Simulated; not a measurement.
The parent structure is Ge in the diamond structure (space group Fd-3m, No. 227; a = 5.700 Å). Axes: x, y, z lie along the cube axes.

Calculations: plane-wave PAW DFT at the PBE-D3(BJ) level (unnamed code 420 eV), spin-orbit coupling left out.

One change was made to it. Results:

```csv
quantity,base,after
energy relative to the base (free energy F),0 meV/atom,+56 meV/atom
space group,Fd-3m (No. 227),I4_1/amd (No. 141)
shortest interatomic distance,2.468 Å,2.519 Å
band gap,zero,zero
```

Which change produced these results?
A) biaxial strain +2.51 %, plane normal [111]
B) strain tensor (xx, yy, zz, yz, xz, xy) = (−0.74, +0.17, +0.70, −0.94, −0.27, +1.33) %
C) uniaxial strain ε_xx = −0.47 %
D) biaxial strain −0.29 %, plane normal [111]
E) 8 GPa uniaxial tension along x

E, 8 GPa uniaxial tension along x. For comparison, the energy relative to the base in the other runs: biaxial strain +2.51 %, plane normal [111] gives +13 meV/atom; uniaxial strain ε_xx = −0.47 % gives +0.2 meV/atom; strain tensor (xx, yy, zz, yz, xz, xy) = (−0.74, +0.17, +0.70, −0.94, −0.27, +1.33) % gives +4.9 meV/atom; biaxial strain −0.29 %, plane normal [111] gives +0.2 meV/atom.

Without a gap, the k-mesh and 0.05 eV smearing of these runs leave anisotropic stresses uncertain by several tenths of a GPa, and small strain energies with them. Only the symmetry that the load breaks is released, and stability is untested. The base started in C2/m and relaxed to Fd-3m at this level. A zero or small gap at this level can be the functional's error rather than a property of the material.
